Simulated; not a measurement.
LaBi, pressure series

Consider LaBi in the rock salt structure (space group Fm-3m, No. 225; a = 6.662 Å).

Cell and atoms are relaxed at each pressure.

The values are results of r2SCAN, PAW, 500 eV (scalar-relativistic without spin-orbit coupling), not measurements.

Notes on the quantities. enthalpy: H = E + PV relative to the base's energy.

```json
[
 {"case": "base", "enthalpy": "–", "density": "7.81 g/cm³", "shortest interatomic distance": "3.331 Å"},
 {"case": "pressure −2 GPa", "enthalpy": "-0.47 eV/atom", "density": "7.48 g/cm³", "shortest interatomic distance": "3.380 Å"},
 {"case": "pressure −1 GPa", "enthalpy": "-0.23 eV/atom", "density": "7.65 g/cm³", "shortest interatomic distance": "3.354 Å"},
 {"case": "pressure 1.8 GPa", "enthalpy": "+0.41 eV/atom", "density": "8.08 g/cm³", "shortest interatomic distance": "3.294 Å"},
 {"case": "pressure 4.2 GPa", "enthalpy": "+0.93 eV/atom", "density": "8.39 g/cm³", "shortest interatomic distance": "3.253 Å"},
 {"case": "pressure 9 GPa", "enthalpy": "+1.93 eV/atom", "density": "8.94 g/cm³", "shortest interatomic distance": "3.185 Å"},
 {"case": "pressure 18 GPa", "enthalpy": "+3.66 eV/atom", "density": "9.77 g/cm³", "shortest interatomic distance": "3.092 Å"},
 {"case": "pressure 30 GPa", "enthalpy": "+5.78 eV/atom", "density": "10.67 g/cm³", "shortest interatomic distance": "3.002 Å"},
 {"case": "pressure 45 GPa", "enthalpy": "+8.20 eV/atom", "density": "11.61 g/cm³", "shortest interatomic distance": "2.920 Å"},
 {"case": "pressure 60 GPa", "enthalpy": "+10.46 eV/atom", "density": "(withheld)", "shortest interatomic distance": "(withheld)"}
]
```

**Question.** Some entries are withheld; estimate them.

**Answer.** 
- pressure 60 GPa, density: 12.40 g/cm³
- pressure 60 GPa, shortest interatomic distance: 2.856 Å

Load acts through the strain it causes; cell and atoms are relaxed under it. Stability against distortions was not tested. Competing high-pressure phases were not computed.
